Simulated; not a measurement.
Starting geometry of a relaxation of a model of amorphous Ta$_{36}$Si$_{16}$N$_{48}$, as a machine-learned potential (CHGNet) left it. It is a model cell: composition and starting density were chosen by hand, and all elements were melted together. Formal charges leave 100 electrons over.

```xyz
100
Lattice="10.5219 0.0000 0.0000 0.0000 10.5219 0.0000 0.0000 0.0000 10.5219" Properties=species:S:1:pos:R:3 pbc="T T T"
Ta     9.5460     3.0076     3.5928
Ta     7.0957     8.3748    10.3741
Ta     7.4509     0.1639     2.3374
Ta     1.4539     5.4321     9.3500
Ta     1.2190     3.0706     6.1218
Ta     2.4909     0.0486     7.7298
Ta    10.0598     6.2086     7.1268
Ta     4.3257     1.4537     2.2883
Ta     7.6652     8.8126     6.1604
Ta     4.2629     7.9491    10.2972
Ta     0.2280     0.5070     2.6432
Ta     6.5256     4.1858     2.4401
Ta     4.6730     4.9318     9.7943
Ta     9.4864     8.4193     1.6166
Ta     9.8255     2.6390     0.6565
Ta     4.2426     5.8989     2.2771
Ta     1.8925     7.7963     1.9397
Ta     4.2543     3.7427     4.4504
Ta     2.3242     0.3212     4.5959
Ta     9.6955     3.2300     8.2626
Ta     0.6029     8.2007     5.0648
Ta    10.2646     5.5852     1.5428
Ta     8.8598     6.7024     4.1189
Ta     8.0920     4.8363    10.2770
Ta     2.1445     3.4838     2.2190
Ta     2.2965     0.2695     0.5033
Ta     1.7092     5.6312     4.1460
Ta     6.8226     5.6236     7.7986
Ta     6.3154     1.9658     0.1669
Ta     4.4417     7.2336     7.7107
Ta     8.3034     0.4444     9.3167
Ta    10.0406     0.1161     6.3274
Ta     5.9466     6.6440     5.2741
Ta     4.0133     2.2143     8.9973
Ta     5.2819     9.9001     4.7381
Ta     5.4724    10.0471     7.8112
Si     4.6486     8.6737     2.3427
Si     1.7565     2.7003    10.3322
Si     7.1130     8.4181     3.6368
Si     9.1590     9.5077     4.0104
Si     6.5894     2.2378     4.2664
Si     7.2172     6.6283     2.0710
Si     3.5456     5.6280     6.0153
Si     3.4370     7.7676     4.1339
Si     8.7236     8.1672     8.4015
Si     0.5247     8.3863     9.7221
Si     4.1981     1.6787     6.1085
Si     2.0414     7.1759     6.8886
Si     6.3250     2.7722     7.4674
Si     7.7512     0.5589     5.1661
Si     0.3251     1.0255     9.3081
Si     8.3154     4.2009     5.7656
N      9.3320     8.9202     9.8917
N      3.3990     9.1684     1.2004
N      7.8037     3.6155     7.3163
N      0.0524     6.1325     5.2096
N      3.9012     9.1426     8.6456
N      4.0409    10.4660     6.2952
N      5.8963     6.8550     9.2608
N      4.0362     1.4961     4.3751
N      2.2166     5.6799     2.0613
N      9.8378     3.4647     5.6581
N      0.7058     4.4785     7.6449
N     10.1624     4.5394    10.1241
N      7.0332    10.4199     0.3386
N      2.8972     2.1278     7.1640
N      0.6882     9.5076     1.3422
N      7.3354     9.2683     8.3359
N      0.0646     7.1863     2.9482
N      3.2710     6.4391     9.5059
N      5.6304     2.6995     5.8482
N      2.2164     3.5751     4.4401
N      8.5655     6.4206     8.6172
N      2.8104     3.9025     9.4459
N      5.4961     5.3005     3.8345
N      0.7093     7.0710     0.3266
N      6.2403     4.1350     0.3807
N      2.2559     1.1093     2.4520
N      4.3249     1.2061     0.2346
N      5.5979     8.4018     6.3797
N      6.2745     1.3677     8.5026
N      5.3555    10.2153     2.6331
N      1.4090     9.8308     6.2128
N      4.1835     3.6529     2.3109
N      9.6087     8.5254     6.9149
N      8.6256     4.1017     1.7449
N      0.9357     7.2401     8.3666
N      0.5263     1.3680     4.6741
N      5.6568     7.5120     1.3703
N      0.3956     4.2898     2.9653
N      7.9983     5.9164     5.9427
N      9.0380     1.5162     2.2836
N      8.2514     2.5750     9.8491
N      2.0704     8.9708     3.7567
N      5.2909     3.9420     8.1920
N      6.4029     2.0542     2.4300
N      7.6358     3.6128     4.2726
N      8.3447     6.7606     0.7509
N      1.3235     9.8853     9.3192
N      0.3354     1.5609     7.5277
```

Calculation: PBE, scalar-relativistic without spin-orbit coupling (plane waves to 420 eV, PAW). Sampling: one k-point at (1/4, 1/4, 1/4); Fermi-Dirac width 0.1 eV; no spin polarisation. One k-point is coarse where levels lie close to the Fermi energy, as here: forces can move by some tenths of an eV/Å on a denser mesh. The cell may change its shape at fixed volume.

Neighbours within Ta-Ta 3.12 Å, Ta-Si 2.78 Å, Ta-N 2.86 Å, Si-Si 2.60 Å, Si-N 2.16 Å, N-N 1.70 Å count as bonded. Two cations that share two anions don't count as bonded, nor two that share one unless they lie closer than Ta-Ta 3.04 Å, Ta-Si 2.71 Å, Si-Si 2.38 Å.

Problem. What does the relaxation do?

Solution. The energy falls by 108 meV/atom in 104 steps, and the largest force component goes from 1.46 to 0.018 eV/Å. The calculation finished and met its thresholds. Stress components of up to 7.1 GPa stay. Mean coordination at one set of cut-offs (metal atoms count anions alone where O, N, F or Cl are present): Ta 5.06 to 4.92, Si 5.00 to 4.25, N 4.48 to 4.42.

Problem. Which 12 atoms move most, and how (Å, apart from the cell's own change and a common shift)?

Solution. 
| atom | dx | dy | dz |
|---|---|---|---|
| Si50 | 0.30 | 0.38 | 1.35 |
| N94 | -1.00 | 0.24 | -0.31 |
| N76 | 1.01 | 0.08 | -0.15 |
| Ta1 | -0.08 | -0.77 | 0.62 |
| N69 | -0.59 | -0.24 | -0.69 |
| N58 | 0.80 | 0.23 | 0.36 |
| Ta6 | 0.69 | -0.50 | 0.17 |
| Ta5 | 0.57 | 0.19 | 0.51 |
| Ta25 | -0.29 | -0.51 | 0.53 |
| N91 | -0.56 | 0.44 | -0.29 |
| Ta27 | -0.57 | -0.36 | 0.33 |
| N57 | 0.57 | 0.00 | 0.48 |
